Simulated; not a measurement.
Take Mo in the bcc (W type) structure (space group Im-3m, No. 229; a = 3.161 Å; relaxed with 0.1 eV smearing) as the base. Axes: x, y, z lie along the cube axes.

Computed with PBE (PAW; 420 eV plane waves; spin-orbit coupling left out).

For the base:

Shortest interatomic distance: 2.738 Å

One thing is altered: uniaxial strain ε_zz = +2.00 %, all other strain components held at zero, atoms relaxed at fixed cell.

Problem. How does this affect the energy relative to the base?

Solution. The energy increases by 8.7 meV/atom.

Problem. How does this affect the stress?

Solution. The stress (xx, yy, zz, yz, xz, xy; compression positive) is (-3.0, -3.0, -8.6, 0.0, 0.0, 0.0) GPa.

Problem. What happens to the shortest interatomic distance?

Solution. The shortest interatomic distance grows by 0.018 Å (2.738 Å → 2.756 Å).

Stability against distortions was not tested. All final runs are without spin polarisation.
